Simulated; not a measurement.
## BiFeO3: magnetic orders

Consider BiFeO3 (space group R3m, No. 160; a = 5.633 Å, c = 7.174 Å (hexagonal axes); ferromagnetic; a hypothetical five-atom cell without the octahedral tilts of the real R3c phase).

Each order is relaxed in cell and atoms, so the energies hold structural distortion as well as magnetic coupling (the q = (0, 1/2, 1/2) run went over to another structure, strongly elongated along one axis, with five-coordinate Fe in place of the base's six-coordinate Fe, so its energy and volume don't measure the magnetic order alone); arrows give the starting signs on the magnetic atoms.

Level of theory: PBEsol+U (U_eff on d states: Fe 5.30 eV) (PAW; 420 eV plane waves; without spin-orbit coupling).

Notes on the quantities. band gap: an upper bound: an edge found on the path is not a true extremum; the base alone; space group: of the atoms, moments ignored; energy relative to the base: σ→0; to 0.01 eV only: unlike meshes or grids.

```tsv
change	volume per atom	band gap	space group	energy relative to the base
base	13.14 Å³	1.32 eV	R3m (No. 160)	0 meV/atom
↑↓ start, q = (0, 1/2, 1/2), 10 atoms	13.49 Å³	1.99 eV	Cm (No. 8)	-66 meV/atom
↑↓ start, q = (0, 0, 1/2), 10 atoms	(withheld)	1.54 eV	Cm (No. 8)	(withheld)
non-magnetic	11.32 Å³	zero	R3m (No. 160)	+0.40 eV/atom
```

**Question.** Some entries are withheld; estimate them.

**Answer.** 
- ↑↓ start, q = (0, 0, 1/2), 10 atoms, volume per atom: 13.07 Å³
- ↑↓ start, q = (0, 0, 1/2), 10 atoms, energy relative to the base: -21 meV/atom

The G-type antiferromagnetic order of the real material, q = (1/2, 1/2, 1/2), was not run. Spin-orbit coupling, missing from the scalar runs, can matter with Bi. Whether these cells are dynamically stable was not tested. Where the two band edges lie in opposite spin channels, the gap is a spin-flip gap. Spin-polarised in the final run: ↑↓ start, q = (0, 1/2, 1/2), 10 atoms, base and ↑↓ start, q = (0, 0, 1/2), 10 atoms; the other runs are not. The U values are a database's picks, fitted on other projectors than the ortho-atomic ones used here.
